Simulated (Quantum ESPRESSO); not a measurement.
Quantum ESPRESSO run on hypothetical body-centred cubic Ag (Im-3m, 1 atom in the cell; real silver is face-centred cubic): self-consistent single point

Method: LDA (PZ), PSlibrary ultrasoft (LDA) pseudopotentials (plane waves; Quantum ESPRESSO).

Input:

```fortran
&CONTROL
 calculation = 'scf',
 prefix = 'Ag',
 outdir = './tmp',
 pseudo_dir = './',
 tprnfor = .true.,
 tstress = .true.,
/
&SYSTEM
 ibrav = 0,
 celldm(1) = 5.44622186,
 nat = 1,
 ntyp = 1,
 ecutwfc = 50,
 ecutrho = 300,
 occupations = 'smearing',
 smearing = 'fd',
 degauss = 0.0073499,
/
&ELECTRONS
 conv_thr = 1.0d-9,
/
ATOMIC_SPECIES
Ag   107.8682  Ag.pz-n-rrkjus_psl.1.0.0.UPF
ATOMIC_POSITIONS {crystal}
Ag    0.00000000    0.00000000    0.00000000
K_POINTS {automatic}
10 10 10  0 0 0
CELL_PARAMETERS {alat}
  -0.57735027     0.57735027     0.57735027
   0.57735027    -0.57735027     0.57735027
   0.57735027     0.57735027    -0.57735027
```

Output (repeated stretches shortened):

```
     file Ag.pz-n-rrkjus_psl.1.0.0.UPF: wavefunction(s)  5S renormalized
     Message from routine setup:
     using ibrav=0 with symmetry is DISCOURAGED, use correct ibrav instead
     G-vector sticks info
     --------------------
     sticks:   dense  smooth     PW     G-vecs:    dense   smooth      PW
     Sum         661     451    173                10889     5979    1433

     bravais-lattice index     =            0
     lattice parameter (alat)  =       5.4462  a.u.
     unit-cell volume          =     124.3552 (a.u.)^3
     number of atoms/cell      =            1
     number of atomic types    =            1
     number of electrons       =        11.00
     number of Kohn-Sham states=           10
     kinetic-energy cutoff     =      50.0000  Ry
     charge density cutoff     =     300.0000  Ry
     scf convergence threshold =      1.0E-09
     mixing beta               =       0.7000
     number of iterations used =            8  plain     mixing
     Exchange-correlation= LDA
                           (   1   1   0   0   0   0   0)

     crystal axes: (cart. coord. in units of alat)
               a(1) = (  -0.577350   0.577350   0.577350 )
               a(2) = (   0.577350  -0.577350   0.577350 )
               a(3) = (   0.577350   0.577350  -0.577350 )

     reciprocal axes: (cart. coord. in units 2 pi/alat)
               b(1) = (  0.000000  0.866025  0.866025 )
               b(2) = (  0.866025  0.000000  0.866025 )
               b(3) = (  0.866025  0.866025  0.000000 )

     ./Ag.pz-n-rrkjus_psl.1.0.0.UPF
     Pseudo is Ultrasoft + core correction, Zval = 11.0
     Using radial grid of 1237 points,  6 beta functions with:
     Q(r) pseudized with 0 coefficients

     atomic species   valence    mass     pseudopotential
     Ag               11.00   107.86820     Ag( 1.00)

     48 Sym. Ops., with inversion, found

   Cartesian axes

     site n.     atom                  positions (alat units)
         1        Ag     tau(   1) = (   0.0000000   0.0000000   0.0000000  )

     number of k points=    47  Fermi-Dirac smearing, width (Ry)=  0.0073
                       cart. coord. in units 2pi/alat
        k(    1) = (   0.0000000   0.0000000   0.0000000), wk =   0.0020000
        k(    2) = (   0.0866025   0.0866025   0.0000000), wk =   0.0240000
        k(    3) = (   0.1732051   0.1732051   0.0000000), wk =   0.0240000
   [... 44 lines left out ...]

     Dense  grid:    10889 G-vectors     FFT dimensions: (  32,  32,  32)

     Smooth grid:     5979 G-vectors     FFT dimensions: (  25,  25,  25)

     Initial potential from superposition of free atoms

     starting charge      10.9997, renormalised to      11.0000

     Self-consistent Calculation

     iteration #  1     ecut=    50.00 Ry     beta= 0.70
     Davidson diagonalization with overlap
     ethr =  1.00E-02,  avg # of iterations =  4.5

     Threshold (ethr) on eigenvalues was too large:
     Diagonalizing with lowered threshold

     Davidson diagonalization with overlap
     ethr =  2.00E-05,  avg # of iterations =  5.4

     total energy              =     -84.20180005 Ry
     estimated scf accuracy    <       0.00271940 Ry

     iteration #  2     ecut=    50.00 Ry     beta= 0.70
     Davidson diagonalization with overlap
     ethr =  2.47E-05,  avg # of iterations =  2.0

     total energy              =     -84.20240449 Ry
     estimated scf accuracy    <       0.00220769 Ry

     iteration #  3     ecut=    50.00 Ry     beta= 0.70
     Davidson diagonalization with overlap
     ethr =  2.01E-05,  avg # of iterations =  2.0

     total energy              =     -84.20288257 Ry
     estimated scf accuracy    <       0.00001498 Ry

     iteration #  4     ecut=    50.00 Ry     beta= 0.70
     Davidson diagonalization with overlap
     ethr =  1.36E-07,  avg # of iterations =  2.0

     total energy              =     -84.20288456 Ry
     estimated scf accuracy    <       0.00000025 Ry

     iteration #  5     ecut=    50.00 Ry     beta= 0.70
     Davidson diagonalization with overlap
     ethr =  2.24E-09,  avg # of iterations =  2.4

     total energy              =     -84.20288466 Ry
     estimated scf accuracy    <       0.00000001 Ry

     iteration #  6     ecut=    50.00 Ry     beta= 0.70
     Davidson diagonalization with overlap
     ethr =  1.17E-10,  avg # of iterations =  2.8

     End of self-consistent calculation

          k = 0.0000 0.0000 0.0000 (   767 PWs)   bands (ev):

     3.7683   6.5070   6.5070   6.5070   7.7082   7.7082  29.5811  29.5811
    29.5811  33.6372

          k = 0.0866 0.0866 0.0000 (   728 PWs)   bands (ev):

     4.0745   6.4380   6.5219   6.6781   7.6381   7.7148  28.2002  29.2249
    29.6526  31.7717

   [... 45 blocks of this kind left out ...]

     the Fermi energy is    11.1383 ev

!    total energy              =     -84.20288467 Ry
     estimated scf accuracy    <          4.5E-11 Ry
     smearing contrib. (-TS)   =      -0.00148199 Ry
     internal energy E=F+TS    =     -84.20140267 Ry

     The total energy is F=E-TS. E is the sum of the following terms:
     one-electron contribution =      -7.57251632 Ry
     hartree contribution      =      15.41144114 Ry
     xc contribution           =     -22.01896002 Ry
     ewald contribution        =     -70.02136747 Ry

     convergence has been achieved in   6 iterations

     Forces acting on atoms (cartesian axes, Ry/au):

     atom    1 type  1   force =     0.00000000    0.00000000    0.00000000

     Total force =     0.000000     Total SCF correction =     0.000000

          total   stress  (Ry/bohr**3)                   (kbar)     P=     -136.97
  -0.00093108   0.00000000   0.00000000         -136.97        0.00        0.00
   0.00000000  -0.00093108   0.00000000            0.00     -136.97        0.00
   0.00000000   0.00000000  -0.00093108            0.00        0.00     -136.97

   JOB DONE.
```

The run converged in 6 iterations.

The starting cell comes from a database of computed structures (which also holds hypothetical and non-ambient phases and stackings), without a prior relaxation at this level. Its lattice was rescaled by up to half a per cent. With a pressure of about -14 GPa the cell is away from its equilibrium volume at this level.
